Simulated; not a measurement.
Start of a relaxation of fluorite-type NiSi2 (0 0 1) on Si0.875Ge0.125, ordered (0 0 1), P on 1 of 2 substrate sites at each interface (film strained to the substrate, faces as cut), prepared with a machine-learned potential:

```xyz
42
Lattice="5.5003 0.0000 -0.0792 0.0000 5.5003 0.0441 1.9256 -2.5487 23.7306" Properties=species:S:1:pos:R:3 pbc="T T T"
Ge     5.4751     0.2997     3.3542
Si     2.6281     3.1409     3.4606
Si     1.3291     4.4447     4.9193
Si     4.0514     1.7196     4.7928
P      3.1734     0.9628     0.9893
Si     4.9581     2.7445     0.7061
Si     3.9879     4.4857     2.0468
Si     1.2817     1.8009     2.0633
Ge     5.5118     0.2937     8.9270
Si     2.7622     3.0484     8.9674
Si     1.4534     4.4141    10.4014
Si     4.1256     1.6892    10.3341
Si     2.7257     0.3272     6.1962
Si     5.4542     3.0546     6.1775
Si     4.1011     4.4163     7.5713
Si     1.3767     1.6970     7.5911
P      2.5976     0.5118    11.5792
Si     5.3540     3.2538    11.6360
Ni     1.8590     1.4481    17.5750
Ni     4.7096    -1.4169    17.4655
Ni     4.5478     1.3091    14.9112
Ni     1.8863    -1.3317    14.9286
Ni     2.0514     1.2143    22.7081
Ni     4.8584    -1.5364    22.6112
Ni     4.7228     1.2801    20.0454
Ni     2.0425    -1.3897    20.0674
Si     3.2941     2.7296    16.2662
Si     6.0498    -0.0031    16.2045
Si     6.0061     2.7315    16.1934
Si     3.2640    -0.0349    16.2816
Si     6.3462     2.3521    13.5517
Si     3.6137    -0.4224    13.4343
Si     3.2367     2.6968    13.7484
Si     6.0064    -0.0357    13.6606
Si     3.3805     2.6551    21.5441
Si     6.1394    -0.0834    21.4257
Si     6.2176     2.6200    21.4600
Si     3.4549    -0.1020    21.5405
Si     6.0643     2.7445    18.9164
Si     3.3205    -0.0082    18.7941
Si     3.3558     2.7023    18.9168
Si     6.0987    -0.0561    18.8172
```

All values below come from PBE (plane waves to 420 eV, PAW). Spin–orbit coupling is left out; the runs are not spin-polarised. Its k-point mesh 5×5×1, Fermi–Dirac width 0.05 eV.

Held fixed: cell quantities a, b, gamma; free forces relaxed under 0.04 eV/Å.

### Question
What does it relax into, and how much energy is released?

### Answer
The energy falls by 1.133 eV, and the end has space group P1.

```xyz
42
Lattice="5.5001 0.0002 -0.0922 0.0014 5.4989 0.1340 1.8787 -2.1647 24.3654" Properties=species:S:1:pos:R:3 pbc="T T T"
Ge     5.6263     0.5609     3.5741
Si     2.7322     3.4624     3.6949
Si     1.4714     4.7035     5.2270
Si     4.1882     2.0044     4.9316
P      3.2376     1.1814     1.0346
Si     4.9840     2.9238     0.9516
Si     4.1250     4.7901     2.2971
Si     1.4265     2.0658     2.2822
Ge     5.6627     0.4731     9.0707
Si     2.9058     3.2533     9.1741
Si     1.6175     4.5972    10.6358
Si     4.2436     1.8097    10.5024
Si     2.8733     0.6088     6.3676
Si     5.5686     3.2939     6.3865
Si     4.2334     4.6459     7.7949
Si     1.5023     1.9360     7.7877
P      2.7034     0.6705    11.8231
Si     5.5398     3.3344    11.8359
Ni     1.8010     1.5505    18.1380
Ni     4.5032    -1.1835    18.0615
Ni     4.5472     1.7077    15.4893
Ni     1.6406    -1.1927    15.4713
Ni     1.8587     1.4363    23.3003
Ni     4.5772    -1.3326    23.2526
Ni     4.5797     1.5078    20.7009
Ni     1.7905    -1.2191    20.6919
Si     3.1335     3.0043    16.8167
Si     5.8409     0.2129    16.7098
Si     5.8704     2.9690    16.8470
Si     3.1240     0.2221    16.6517
Si     6.2861     2.5796    13.9577
Si     4.1232    -0.7295    12.8922
Si     3.1251     3.0018    14.2730
Si     5.8826     0.2459    14.1571
Si     3.2103     2.8477    22.1565
Si     5.9376     0.0900    22.0896
Si     5.9505     2.8524    22.1327
Si     3.2274     0.0915    22.0960
Si     5.9320     2.9075    19.4443
Si     3.1739     0.1649    19.4151
Si     3.1562     2.9151    19.5177
Si     5.9111     0.1712    19.3766
```
